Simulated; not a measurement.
## A computed series for Ag2O: response to strain

Base system: Ag₂O (space group Pn-3m, No. 224; a = 4.707 Å).

Strains are applied to the cell and any free atomic positions relax.

All numbers come from DFT with PBEsol, PAW potentials and a 420 eV plane-wave cutoff, spin-orbit coupling left out.

Notes on the quantities. energy relative to the base: free energy F.

| isotropic strain (%) | energy relative to the base (meV/atom) |
|---|---|
| 0 | 0.0 |
| 0.6 | 1.5 |
| 1.2 | ? |
| 1.8 | 12.9 |
| 2.4 | 22.3 |
| 3 | 34.1 |

Fit ΔE = Aε² + Bε³ (ε in %) to the rows shown and predict the withheld row.

Least squares on the printed values gives A = 4.24 and B = -0.15 meV/atom (largest residual 0.0 meV/atom); this predicts 5.8 meV/atom, and the run gives 5.9 meV/atom, in agreement.

The mesh was chosen for an insulator and is coarse for the gapless case. Whether these cells are dynamically stable was not tested. No Hubbard U is applied, and correlation can decide whether such a compound is a metal. All final runs are without spin polarisation.
